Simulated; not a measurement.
Band offsets of alloy layers against GaAs (zinc blende type)

Offsets in eV, alloy less pure layer; each alloy is one fixed pattern in a 16-atom cell, repeated, and so ordered; HSE06 edges stand on the PBE line-up. Materials are held in the type named, stable or not.

Methods: PBE (plane waves to 420 eV, PAW); HSE06 (plane waves to 420 eV, PAW). Geometries and values that name no level are of the first. No spin–orbit coupling; PBE gaps are too small against experiment. HSE06 ran on meshes of its own (5×5×4, 2×2×3, 5×4×5, 2×2×4); its edges and gaps are taken over the mesh and over extra points off it, mostly where PBE has its edges.

```tsv
alloy	plane	in-plane lattice	ΔEv PBE	ΔEc PBE	ΔEv HSE06	ΔEc HSE06	slope in the alloy (MV/cm × e)
Al0.125Ga0.875As	001	GaAs	-0.06	+0.14	-0.05	+0.15	–
Al0.625Ga0.375As	001	GaAs	-0.28	+0.67	-0.30	+0.65	–
Al0.75Ga0.25As	110	GaAs	-0.32	+0.76	-0.36	+0.73	–
```
